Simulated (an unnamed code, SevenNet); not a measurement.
For ZrAu2 (I4/mmm, No. 139; cell taken from a computed entry), the machine-learned potential SevenNet-l3i5 (trained on PBE and PBE+U data) gives:

| Quantity | Result |
|---|---|
| equilibrium lattice constant a | 3.623 Å |
| c axis length | 8.824 Å |

Task: What does PBE in the unnamed code (PAW) give for the same quantities?

Result: 
- lattice constant a: 3.596 Å (drops by 0.7 %)
- lattice parameter c: 8.851 Å (rises by 0.3 %)

Changes are worked out from the printed values.

Unless a cell is named, each level is at its own relaxed cell (SevenNet-l3i5 19.30, PBE 19.08 Å³/atom).

Levels without +SOC leave out spin–orbit coupling, which shifts energies and cells of such heavy elements.

Caveats: the relaxation could not lower the start's symmetry, so the cell can be a saddle point above a distorted one (SevenNet-l3i5, PBE). The unnamed code's density-functional and Hartree–Fock values are scalar-relativistic unless marked +SOC, with PAW data made under PBE.

The unnamed code is a quantum-chemistry and plane-wave program.
